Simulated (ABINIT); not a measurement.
Converging the plane-wave cutoff: CdTe (R3m, 2 atoms in the cell)

```xyz
2
Lattice="0.0000 3.2497 3.2497 3.2497 0.0000 3.2497 3.2497 3.2497 0.0000" Properties=species:S:1:pos:R:3 pbc="T T T"
Cd     0.0289     0.0289     0.0289
Te     1.6249     1.6249     1.6249
```

Method: PBE, PAW (JTH v2.0 PBE PAW) (plane waves; ABINIT).

Base settings: pseudos = [Cd.GGA_PBE-JTH.xml, Te.GGA_PBE-JTH.xml]; ecut = 544 eV; pawecutdg = 1088 eV; occopt = 3; tsmear = 0.05 eV; ngkpt = 3 3 3; nshiftk = 1; shiftk = 0 0 0; potentials = JTH v2.0 PBE PAW; nband = 14.

Moved along: pawecutdg.

The mesh stays at the base's, so the ladder's end is converged at best in this setting alone.

Only quantities that move along the ladder and can be compared are tabulated.

These are the values that this program gave, and no reference: the one-centre exchange-correlation terms come from a truncated expansion.

The count of work is k-points × plane waves × bands × iterations; it is no time. Core times come from one kind of shared machine, to one figure; runs under 30 s give none.

The starting cell has typed, rounded lattice constants, without a prior relaxation at this level. Its lattice was rescaled by up to half a per cent. One atom was moved a little off its site on purpose. Spin-orbit coupling is off. In the base run, with a pressure of about 3 GPa the cell is away from its equilibrium volume at this level.

Steps (ecut): 190 eV; 218 eV; 245 eV; 272 eV; 299 eV; 327 eV; 381 eV; 435 eV; 490 eV; 544 eV; 599 eV; 653 eV; 735 eV; 816 eV; 952 eV; 1088 eV; 1306 eV.

Problem. What is the coarsest ecut that holds the gap on the mesh within 0.05 eV?

Solution. Not settled: the last two steps still differ by 0.30 eV, over half the tolerance, so the ladder does not show it.

Problem. What is the coarsest ecut that holds the free energy within 5 meV/atom?

Solution. Not settled: the last two steps still differ by 26 meV/atom, over half the tolerance, so the ladder does not show it.

| ecut | free energy less the last step's (meV/atom) | pressure (GPa) | largest difference of a force vector from the last step's (eV/Å) | gap on the mesh (eV) | count of work / last | core time / last (rough) |
|---|---|---|---|---|---|---|
| 190 eV | 10995.62 | -202.57 | 0.008 | 0.607 | 0.033 | – |
| 218 eV | 4486.21 | -96.84 | 0.010 | 0.730 | 0.044 | – |
| 245 eV | 1719.49 | -43.10 | 0.009 | 0.721 | 0.053 | – |
| 272 eV | 672.41 | -18.45 | 0.004 | 0.713 | 0.069 | – |
| 299 eV | 221.54 | -5.22 | 0.002 | 0.700 | 0.095 | – |
| 327 eV | 75.83 | 0.48 | 0.001 | 0.693 | 0.083 | – |
| 381 eV | 33.77 | 3.13 | 0.000 | 0.688 | 0.12 | – |
| 435 eV | 29.60 | 2.92 | 0.000 | 0.689 | 0.17 | – |
| 490 eV | 19.59 | 2.92 | 0.000 | 0.690 | 0.20 | – |
| 544 eV | 14.96 | 3.10 | 0.000 | 0.691 | 0.18 | – |
| 599 eV | 14.49 | 3.14 | 0.000 | 0.691 | 0.29 | – |
| 653 eV | 13.30 | 3.06 | 0.000 | 0.691 | 0.30 | – |
| 735 eV | 8.11 | 3.00 | 0.000 | 0.691 | 0.34 | – |
| 816 eV | 4.35 | 3.09 | 0.000 | 0.691 | 0.45 | – |
| 952 eV | 3.58 | 3.13 | 0.000 | 0.691 | 0.55 | 0.5 |
| 1088 eV | 25.88 | 3.01 | 0.005 | 0.389 | 0.74 | 0.7 |
| 1306 eV | 0.00 | 3.12 | 0.000 | 0.691 | 1.0 | 1 |

Two neighbours can agree and both be off: 544 eV and 599 eV differ by 0.47 meV/atom in the free energy, yet lie about 14 meV/atom from the last step.

At the lowest cutoff the pressure lies 206 GPa under the last step's, the usual sign of Pulay stress in an incomplete plane-wave basis.
